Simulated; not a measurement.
Effect of x(As) = 0.333, 6 atoms, I-4m2 on BN

Start from BN in the zinc blende structure (space group F-43m, No. 216; a = 3.6057 Å).

The other end (x = 1) is BAs in the zinc blende structure (space group F-43m, No. 216): 13.55 Å³/atom, gap 1.08 eV.

The change: As replaces 33.3 % of the N, ordered in a cell of 6 atoms (starting symmetry I-4m2) and fully relaxed.

Method: PBEsol, PAW, cutoff 420 eV, no SOC. Settings: 16×16×16 k-points, 0.05 eV Fermi–Dirac smearing.

The volume per atom goes up by 2.23 Å³ to 8.09 Å³ and the density increases by 1.11 g/cm³ (3.52 g/cm³ → 4.63 g/cm³). The band gap falls by 3.67 eV, from 4.30 eV to 0.63 eV and the gap character (in this cell's own zone, which can be folded) comes out as indirect, M–S (92 % along) → M. The mixing energy is +0.618 eV/atom and the deviation of the volume from the linear (Vegard-type) interpolation comes out as -4.0 %. The bowing parameter b of this ordering, from Eg = (1−x)Eg(0) + x Eg(1) − b x(1−x), comes out as 11.7 eV and the mean first-shell distances comes out as N–B 1.647 Å (end compound 1.561 Å), As–B 1.950 Å (end compound 2.065 Å).

Each cell is one ordered arrangement of few atoms, which overstates ordering effects compared with a random alloy. Whether these cells are dynamically stable was not tested. k-point labels follow each cell's own Brillouin zone.
